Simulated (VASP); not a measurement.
**ZnF2: energy against strain**

ZnF2 (rutile, P4_2/mnm, 11.660 Å³/atom and stress up to 0.24 GPa in the relaxed cell, c along z) under a strain ε along c (axis z), the other axes held. PBEsol in VASP (plane waves, PAW), 600 eV, 8×8×10 Γ-centred mesh, Gaussian smearing 0.05 eV; ions are relaxed, or left where forces stay under 0.02 eV/Å, within the symmetry of each cell.

Here s stands for strain and y for E less E0.

| strain (%) | E less E0 (meV/atom) |
|---|---|
| -2.00 | 3.43 |
| -1.50 | 2.01 |
| -1.00 | 0.96 |
| 0.00 | 0.00 |
| 1.50 | 1.24 |
| 2.00 | 2.34 |
| 3.00 | ? |

Question: Fit y against s with a parabola, and predict the withheld value at s = 3.00.

Answer: Least squares gives y = -0.010 - 0.2652·s + 0.7238·s². Residuals (row less fit): 0.014, -0.006, -0.019, 0.010, 0.019, -0.015; standard error 0.021 (degrees of freedom: 3). Twice the quadratic coefficient over the volume, 2 × 0.7238 meV × 10⁴ × 0.1602 / 11.660 Å³, is the elastic constant C33 = 199 ± 2 GPa (± standard error of the fit, which holds the terms cut off). At the withheld row, y = -0.010 - 0.2652 × 3.0 + 0.7238 × 3.0² = 5.709 meV/atom. The calculation gives 5.50 meV/atom, 0.209 meV/atom below the prediction (3.8 % of the range of y in the table). The row lies outside the fitted rows, so this is an extrapolation. From the scatter of the fitted rows alone, a prediction at this place has a standard error of 0.048 meV/atom, so the miss is 4.4 times that.

A polynomial of degree 3 through the 9 other runs of the series gives 5.51 there, so most of the miss is curvature that the fit leaves out. Rows are the converged runs of the series near zero and its far end, less any whose ions stayed unrelaxed beside relaxed ones; series whose fitted rows scatter by over a few per cent of the range, as at a crossing or softening among them, aren't shown in this form. Most that stay on the fit to the last digits aren't either.
